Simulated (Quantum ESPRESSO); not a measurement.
Output of a Quantum ESPRESSO run (abridged):

```
     G-vector sticks info
     --------------------
     sticks:   dense  smooth     PW     G-vecs:    dense   smooth      PW
     Sum        1135    1135    337                25125    25125    4015

     bravais-lattice index     =            2
     lattice parameter (alat)  =      10.1393  a.u.
     unit-cell volume          =     260.5933 (a.u.)^3
     number of atoms/cell      =            2
     number of atomic types    =            2
     number of electrons       =        18.00
     number of Kohn-Sham states=           13
     kinetic-energy cutoff     =      80.0000  Ry
     charge density cutoff     =     320.0000  Ry
     scf convergence threshold =      1.0E-09
     mixing beta               =       0.7000
     number of iterations used =            8  plain     mixing
     Exchange-correlation= PBE
                           (   1   4   3   4   0   0   0)

     crystal axes: (cart. coord. in units of alat)
               a(1) = (  -0.500000   0.000000   0.500000 )
               a(2) = (   0.000000   0.500000   0.500000 )
               a(3) = (  -0.500000   0.500000   0.000000 )

     reciprocal axes: (cart. coord. in units 2 pi/alat)
               b(1) = ( -1.000000 -1.000000  1.000000 )
               b(2) = (  1.000000  1.000000  1.000000 )
               b(3) = ( -1.000000  1.000000 -1.000000 )

     ./Ga.upf
     Pseudo is Norm-conserving + core correction, Zval = 13.0
     Using radial grid of 1902 points,  6 beta functions with:

     ./P.upf
     Pseudo is Norm-conserving + core correction, Zval =  5.0
     Using radial grid of 1298 points,  6 beta functions with:

     atomic species   valence    mass     pseudopotential
     Ga               13.00    69.72300     Ga( 1.00)
     P                 5.00    30.97380     P ( 1.00)

     24 Sym. Ops. (no inversion) found

   Cartesian axes

     site n.     atom                  positions (alat units)
         1        Ga     tau(   1) = (   0.0000000   0.0000000   0.0000000  )
         2        P      tau(   2) = (  -0.2500000   0.2500000   0.2500000  )

     number of k points=    16
                       cart. coord. in units 2pi/alat
        k(    1) = (   0.0000000   0.0000000   0.0000000), wk =   0.0092593
        k(    2) = (  -0.1666667   0.1666667  -0.1666667), wk =   0.0740741
        k(    3) = (  -0.3333333   0.3333333  -0.3333333), wk =   0.0740741
   [... 13 lines left out ...]

     Dense  grid:    25125 G-vectors     FFT dimensions: (  45,  45,  45)

     Initial potential from superposition of free atoms

     starting charge      17.9972, renormalised to      18.0000

     Self-consistent Calculation

     iteration #  1     ecut=    80.00 Ry     beta= 0.70
     Davidson diagonalization with overlap
     ethr =  1.00E-02,  avg # of iterations =  4.3

     Threshold (ethr) on eigenvalues was too large:
     Diagonalizing with lowered threshold

     Davidson diagonalization with overlap
     ethr =  4.20E-04,  avg # of iterations =  2.9

     total energy              =    -166.83323206 Ry
     estimated scf accuracy    <       0.07635087 Ry

     iteration #  2     ecut=    80.00 Ry     beta= 0.70
     Davidson diagonalization with overlap
     ethr =  4.24E-04,  avg # of iterations =  2.0

     total energy              =    -166.84898364 Ry
     estimated scf accuracy    <       0.01438997 Ry

     iteration #  3     ecut=    80.00 Ry     beta= 0.70
     Davidson diagonalization with overlap
     ethr =  7.99E-05,  avg # of iterations =  2.0

     total energy              =    -166.85202416 Ry
     estimated scf accuracy    <       0.00046174 Ry

   [... 3 blocks of this kind left out ...]

     iteration #  7     ecut=    80.00 Ry     beta= 0.70
     Davidson diagonalization with overlap
     ethr =  8.15E-11,  avg # of iterations =  2.6

     total energy              =    -166.85205783 Ry
     estimated scf accuracy    <          4.1E-09 Ry

     iteration #  8     ecut=    80.00 Ry     beta= 0.70
     Davidson diagonalization with overlap
     ethr =  2.26E-11,  avg # of iterations =  2.0

     End of self-consistent calculation

          k = 0.0000 0.0000 0.0000 (  3143 PWs)   bands (ev):

    -6.4055  -6.4055  -6.4055  -6.2927  -6.2927  -4.6034   8.2556   8.2556
     8.2556  10.4663  12.1273  12.1273  12.1273

          k =-0.1667 0.1667-0.1667 (  3140 PWs)   bands (ev):

    -6.4341  -6.3964  -6.3964  -6.2925  -6.2925  -4.2242   5.8246   7.8572
     7.8572  10.8690  12.7068  12.7068  13.4640

   [... 14 blocks of this kind left out ...]

     highest occupied, lowest unoccupied level (ev):     8.2556    9.8052

!    total energy              =    -166.85205783 Ry
     estimated scf accuracy    <          2.3E-11 Ry

     The total energy is the sum of the following terms:
     one-electron contribution =     -74.18250429 Ry
     hartree contribution      =      51.41293234 Ry
     xc contribution           =     -46.07617577 Ry
     ewald contribution        =     -98.00631011 Ry

     convergence has been achieved in   8 iterations

     Forces acting on atoms (cartesian axes, Ry/au):

     atom    1 type  1   force =    -0.00000000    0.00000000    0.00000000
     atom    2 type  2   force =     0.00000000    0.00000000    0.00000000

     Total force =     0.000000     Total SCF correction =     0.000000

          total   stress  (Ry/bohr**3)                   (kbar)     P=       72.34
   0.00049175  -0.00000000  -0.00000000           72.34       -0.00       -0.00
  -0.00000000   0.00049175   0.00000000           -0.00       72.34        0.00
  -0.00000000   0.00000000   0.00049175           -0.00        0.00       72.34

   JOB DONE.
```

Question: What input produced this log?

Answer: Other spellings and defaults could give the same log, and not every line can be read from it. The input that was run (DFT, PBE, plane waves, PseudoDojo standard norm-conserving (PBE) pseudopotentials):

```fortran
&control
   calculation = 'scf'
   prefix = 'GaP'
   outdir = './tmp'
   pseudo_dir = './'
   tprnfor = .true.
   tstress = .true.
/
&system
   ibrav = 2
   celldm(1) = 10.13929529
   nat = 2
   ntyp = 2
   ecutwfc = 80
   occupations = 'fixed'
   nbnd = 13
/
&electrons
   conv_thr = 1.0d-9
/
ATOMIC_SPECIES
Ga    69.7230  Ga.upf
P     30.9738  P.upf
ATOMIC_POSITIONS alat
Ga    0.00000000    0.00000000    0.00000000
P    -0.25000000    0.25000000    0.25000000
K_POINTS automatic
6 6 6  0 0 0
```

The starting cell comes from a database of computed structures (which also holds hypothetical and non-ambient phases and stackings), without a prior relaxation at this level. Its lattice was rescaled by a random factor within 2.5 % of one. With a pressure of about 7 GPa the cell is away from its equilibrium volume at this level.
